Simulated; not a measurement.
Levels about the gap of amorphous Al₄₀O₆₀ (100 atoms in a cell of 1178 Å³, 2.87 g/cm³; zone centre alone, so wide bands show as single levels with stretches between that a denser mesh fills), at the geometry that PBE relaxed, where it gives -3.4 GPa on a denser mesh. The participation number counts the atoms over which a state spreads; weights are charges in smoothed Voronoi cells. The levels come from a single point, so bond lengths are those of that geometry. Method of the levels: PBE, scalar-relativistic without spin-orbit coupling. Sampling: the zone centre alone; Fermi-Dirac width 0.02 eV; no spin polarisation. At PBE the levels at the filled edge of the gap are localised (band-tail or defect states), and the nearest spread-out levels lie 3.9 eV apart at the zone centre.

The cell was made by melting and quenching with the CHGNet potential and then relaxed with DFT. O atoms were pushed apart under 1.9 Å during the dynamics, to hinder bonds among them. The hot cell started wider than the set density and was brought back towards it in steps. It is the lowest in DFT energy of 8 quenches. It is a model cell: composition and starting density were chosen by hand, and all elements were melted together. No dispersion term was used. Its density ended at the set value of 2.875 g/cm³. The simulated quench (nominally 140 K/ps over its main leg) is rapid and tends to freeze in more defects than a deposited or slowly cooled glass has. A cell of this size samples the disorder only roughly. The volume was held where the preparation left it and the shape relaxed, at a PBE pressure of -3.4 GPa (tension). Stress components on the final sampling reach 3.4 GPa.

```json
[
 {"E - E(highest filled), eV": "-0.46", "filling": "filled", "participation number": "14.8", "largest on": "O, 3 neighbours", "weight O": "0.95", "weight Al": "0.05"},
 {"E - E(highest filled), eV": "-0.40", "filling": "filled", "participation number": "7.5", "largest on": "O, 2 neighbours", "weight O": "0.94", "weight Al": "0.06"},
 {"E - E(highest filled), eV": "-0.31", "filling": "filled", "participation number": "4.6", "largest on": "O, 3 neighbours", "weight O": "0.95", "weight Al": "0.05"},
 {"E - E(highest filled), eV": "-0.23", "filling": "filled", "participation number": "8.6", "largest on": "O, 2 neighbours", "weight O": "0.95", "weight Al": "0.05"},
 {"E - E(highest filled), eV": "-0.10", "filling": "filled", "participation number": "7.4", "largest on": "O, 3 neighbours", "weight O": "0.95", "weight Al": "0.05"},
 {"E - E(highest filled), eV": "-0.06", "filling": "filled", "participation number": "3.5", "largest on": "O, 2 neighbours", "weight O": "0.95", "weight Al": "0.05"},
 {"E - E(highest filled), eV": "0.00", "filling": "filled", "participation number": "3.9", "largest on": "O, 2 neighbours", "weight O": "0.95", "weight Al": "0.05"},
 {"E - E(highest filled), eV": "3.34", "filling": "empty", "participation number": "89.4", "largest on": "Al, 4 neighbours", "weight O": "0.59", "weight Al": "0.41"},
 {"E - E(highest filled), eV": "5.17", "filling": "empty", "participation number": "35.0", "largest on": "Al, 4 neighbours", "weight O": "0.59", "weight Al": "0.41"},
 {"E - E(highest filled), eV": "5.28", "filling": "empty", "participation number": "48.0", "largest on": "Al, 4 neighbours", "weight O": "0.62", "weight Al": "0.38"},
 {"E - E(highest filled), eV": "5.41", "filling": "empty", "participation number": "57.1", "largest on": "O, 3 neighbours", "weight O": "0.63", "weight Al": "0.37"},
 {"E - E(highest filled), eV": "5.54", "filling": "empty", "participation number": "61.3", "largest on": "Al, 4 neighbours", "weight O": "0.62", "weight Al": "0.38"},
 {"E - E(highest filled), eV": "5.59", "filling": "empty", "participation number": "57.4", "largest on": "Al, 4 neighbours", "weight O": "0.66", "weight Al": "0.34"},
 {"E - E(highest filled), eV": "5.84", "filling": "empty", "participation number": "67.1", "largest on": "Al, 5 neighbours", "weight O": "0.63", "weight Al": "0.37"}
]
```

Most localised among these is the filled level at -0.06 eV, on a O atom, which has 2 neighbours (Al 1.71 Å, Al 1.71 Å).
